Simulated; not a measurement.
# TlBr: Tl on a Br site (antisite)

The parent structure is an 8-atom supercell of TlBr in the CsCl type structure (space group Pm-3m, No. 221; a = 3.915 Å) at its relaxed geometry.

Perturbation: a neutral Tl on a Br site (antisite), atoms relaxed at fixed cell, starting from a slightly rattled geometry.

The values are results of PBEsol (PAW; 420 eV plane waves; spin-orbit coupling left out), not measurements. k-mesh 5×5×5 (Γ-centred); smearing 0.01 eV (Fermi–Dirac).

```json
[
 {"quantity": "pressure", "base": "0.0 GPa", "changed": "-0.5 GPa", "shift": "-0.5 GPa"},
 {"quantity": "largest displacement of a host atom from its site in the perfect cell", "base": "–", "changed": "0.03 Å", "shift": "–"},
 {"quantity": "mean distance from the defect site to its nearest host atoms", "base": "3.39 Å", "changed": "3.39 Å", "shift": "0.00 Å"}
]
```

Final structure:

```
Tl5Br3
1.0
    3.91453    -3.91453    -3.91453
   -3.91453     3.91453    -3.91453
    3.91453     3.91453     3.91453
Tl Br
5 3
Direct
  0.49268   0.49843   0.99600
  0.99410   0.00049   0.00140
  0.99516   0.49831   0.49815
  0.49902   0.00016   0.49977
  0.49690   0.49969   0.49825
  0.99849   0.99999   0.49928
  0.99727   0.50037   0.00033
  0.49655   0.00198   0.00205
```

Cost of the whole job for the changed cell (relaxation, final SCF and bands): about 11 core-minutes (a rough figure).

Other magnetic orders, which the real material may have, were not ruled out. In so small a cell the defect repeats every few ångströms: this is an ordered compound, not a dilute defect. A case with no gap was solved on a k-mesh chosen for an insulator, which is coarse for it. Seeded moments were not kept for Tl on a Br site (antisite). The defect cell is spin-polarised and ends with 0.1 μB.
